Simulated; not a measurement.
Subject: the energy change on adding Li to slab B from Li (bcc). Reaction: cell B + Li (bcc) → cell A. The sign is products less reactants.

Cell A: a slab of composition LiC42, 43 atoms, hexagonal cell of 6.51 Å (36.7 Å²), symmetry P6 within 0.02 Å, 7.1 Å thick under 16 Å of vacuum, in-plane vectors held at the given values, so it may be strained; planes from bottom to top: C14 | Li | C14 × 2 (the twisted graphene sheets of B with Li between the lower two, over ring centres), its two faces unlike (dipole correction applied), in two parts with no bond between them, 3.4 Å apart at the widest; a model cell; against B it holds Li more, on a cell with 14 atoms a plane; spin state with PBE: no moments, k-point mesh 4×4×1.
```yaml
crystal:
  lattice:
    - [6.50855, 0.00000, 0.00000]
    - [-3.25427, 5.63657, 0.00000]
    - [0.00000, 0.00000, 23.05000]
  atoms:
    - { symbol: C, position: [0.38140, 0.90463, 0.34735] }
    - { symbol: C, position: [0.33333, 0.66667, 0.34743] }
    - { symbol: C, position: [0.23876, 0.19093, 0.34658] }
    - { symbol: C, position: [0.19093, 0.95216, 0.34658] }
    - { symbol: C, position: [0.52323, 0.61860, 0.34735] }
    - { symbol: C, position: [0.47677, 0.38140, 0.34735] }
    - { symbol: C, position: [0.80907, 0.04784, 0.34658] }
    - { symbol: C, position: [0.76124, 0.80907, 0.34658] }
    - { symbol: C, position: [0.66667, 0.33333, 0.34743] }
    - { symbol: C, position: [0.61860, 0.09537, 0.34735] }
    - { symbol: C, position: [0.95216, 0.76124, 0.34658] }
    - { symbol: C, position: [0.90463, 0.52323, 0.34735] }
    - { symbol: C, position: [0.09537, 0.47677, 0.34735] }
    - { symbol: C, position: [0.04784, 0.23876, 0.34658] }
    - { symbol: C, position: [0.19093, 0.23879, 0.50652] }
    - { symbol: C, position: [0.23879, 0.04786, 0.50652] }
    - { symbol: C, position: [0.33333, 0.66667, 0.50572] }
    - { symbol: C, position: [0.38140, 0.47678, 0.50578] }
    - { symbol: C, position: [0.47678, 0.09537, 0.50578] }
    - { symbol: C, position: [0.52322, 0.90463, 0.50578] }
    - { symbol: C, position: [0.61860, 0.52322, 0.50578] }
    - { symbol: C, position: [0.66667, 0.33333, 0.50572] }
    - { symbol: C, position: [0.76121, 0.95214, 0.50652] }
    - { symbol: C, position: [0.80907, 0.76121, 0.50652] }
    - { symbol: C, position: [0.90463, 0.38140, 0.50578] }
    - { symbol: C, position: [0.95214, 0.19093, 0.50652] }
    - { symbol: C, position: [0.04786, 0.80907, 0.50652] }
    - { symbol: C, position: [0.09537, 0.61860, 0.50578] }
    - { symbol: C, position: [0.38092, 0.90475, 0.65441] }
    - { symbol: C, position: [0.33333, 0.66667, 0.65441] }
    - { symbol: C, position: [0.23812, 0.19046, 0.65450] }
    - { symbol: C, position: [0.19046, 0.95235, 0.65450] }
    - { symbol: C, position: [0.52383, 0.61908, 0.65441] }
    - { symbol: C, position: [0.47617, 0.38092, 0.65441] }
    - { symbol: C, position: [0.80954, 0.04765, 0.65450] }
    - { symbol: C, position: [0.76188, 0.80954, 0.65450] }
    - { symbol: C, position: [0.66667, 0.33333, 0.65441] }
    - { symbol: C, position: [0.61908, 0.09525, 0.65441] }
    - { symbol: C, position: [0.95235, 0.76188, 0.65450] }
    - { symbol: C, position: [0.90475, 0.52383, 0.65441] }
    - { symbol: C, position: [0.09525, 0.47617, 0.65441] }
    - { symbol: C, position: [0.04765, 0.23812, 0.65450] }
    - { symbol: Li, position: [0.00000, 0.00000, 0.42771] }
```

Cell B: a slab of composition C42, 42 atoms, hexagonal cell of 6.51 Å (36.7 Å²), symmetry P6/m within 0.02 Å, 6.9 Å thick under 16 Å of vacuum, in-plane vectors held at the given values, so it may be strained; planes from bottom to top: C14 × 3 (graphene sheets, the middle one twisted against the outer two, unlike graphite's stacking), in three parts with no bond between them, 3.5 Å apart at the widest; a model cell; spin state with PBE: run without spin, k-point mesh 4×4×1.
```
C
1.0
    6.50855     0.00000     0.00000
   -3.25427     5.63657     0.00000
    0.00000     0.00000    22.70000
C
42
Cartesian
 -0.46503   5.09970   7.88156
  0.00000   3.75771   7.88157
  0.92991   1.07359   7.88002
 -1.85956   5.36804   7.88002
  1.39471   3.48944   7.88156
  1.85956   2.14713   7.88156
  5.11383   0.26853   7.88002
  2.32436   4.56298   7.88002
  3.25427   1.87886   7.88157
  3.71930   0.53687   7.88156
  3.71907   4.29444   7.88002
  4.18396   2.95258   7.88156
 -0.92968   2.68399   7.88156
 -0.46480   1.34212   7.88002
  0.46470   1.34223  11.35000
  1.39475   0.26867  11.35000
  0.00000   3.75771  11.35000
  0.92960   2.68391  11.35000
  2.78913   0.53690  11.35000
  0.46514   5.09967  11.35000
  2.32468   2.95266  11.35000
  3.25427   1.87886  11.35000
  1.85952   5.36790  11.35000
  2.78957   4.29434  11.35000
  4.64901   2.14701  11.35000
  5.57849   1.07356  11.35000
 -2.32422   4.56301  11.35000
 -1.39474   3.48956  11.35000
 -0.46503   5.09970  14.81844
  0.00000   3.75771  14.81843
  0.92991   1.07359  14.81998
 -1.85956   5.36804  14.81998
  1.39471   3.48944  14.81844
  1.85956   2.14713  14.81844
  5.11383   0.26853  14.81998
  2.32436   4.56298  14.81998
  3.25427   1.87886  14.81843
  3.71930   0.53687  14.81844
  3.71907   4.29444  14.81998
  4.18396   2.95258  14.81844
 -0.92968   2.68399  14.81844
 -0.46480   1.34212  14.81998
```

Reference: Li (bcc, Im-3m), 1 atom in the cell, k-point mesh 24×24×24 on the run's own vectors. Conventional cell: a = b = c = 3.3220 Å, α = β = γ = 90.00°.

All numbers come from an electronic-structure code, plane waves with PAW, its PAW set soft_1, cutoff 420 eV, 500 eV for r2SCAN. The structures are at rest with PBE+D3(BJ), within the held lattices; other levels are single points on them. Neutral cells; Fermi-Dirac smearing of at most 0.10 eV in the solids, energies taken to zero width. The lattices are those relaxed with PBE+D3(BJ) or held as stated, so at other levels the solids can be strained, which adds to the spread. Larger cells are relaxed from a start prepared with the learned potential CHGNet, on a coarser mesh till forces fall under 0.03 eV/Å, which some starts already meet. A dispersion term (D3(BJ), or D4 for r2SCAN) was computed beside these levels and is taken off wherever the name lacks it. Space groups of crystals are read within 0.01 Å. Static lattices, no vibrational contributions. No structure search was made; lower ones may exist. No correction for cell size. The 4×4×1 mesh is coarse for graphene sheets doped by Li, whose Fermi surface is small pockets around the Dirac points; a denser mesh may shift all the values by an amount like their own size, and so change their signs. Cell A has symmetry P6 within 0.02 Å and got no random move, so less symmetric positions, which may lie lower, weren't tried. Cell B has symmetry P6/m within 0.02 Å and got no random move, so less symmetric positions, which may lie lower, weren't tried.

Question: Predict the value from r2SCAN.

Answer: -0.23 eV, for cell B + Li (bcc) → cell A.

Question: What do the other levels give, and how wide is the spread?

Answer: 
```tsv
Level	value (eV)	less r2SCAN
PBE	-0.13	0.10
PBE+D3(BJ)	0.18	0.41
r2SCAN+D4	-0.09	0.14
```

The levels shown span 0.41 eV, from r2SCAN (-0.23) to PBE+D3(BJ) (0.18). They disagree on the sign.
